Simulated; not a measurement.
Base system: PbS in the rock salt structure (space group Fm-3m, No. 225; a = 5.903 Å). Axes: x, y, z lie along the cube axes.

Now apply this change: the symmetric strain tensor [-0.0172 -0.0013 -0.0001; -0.0013 -0.0127 -0.0041; -0.0001 -0.0041 0.0195]; the atoms relax in the strained cell.

Levels (PAW): PBEsol (420 eV, spin-orbit coupling left out); r2SCAN (500 eV, no spin-orbit coupling); HSE06 (420 eV, without spin-orbit coupling).

At the geometry relaxed with PBEsol, these levels gave the following band gaps, in shuffled order: (a) 0.07 eV, (b) 0.58 eV, (c) 0.42 eV.

Match each gap to its level.

(a) PBEsol; (b) HSE06; (c) r2SCAN.

Single points use the geometry relaxed with PBEsol. HSE06 gaps are upper bounds (no full band path). With Pb present, leaving out spin-orbit coupling can change the band edges. Whether these cells are dynamically stable was not tested. The base started in P3_121 and relaxed to Fm-3m at this level. A zero or small gap of PbS can be the functional's error rather than a property of the material.
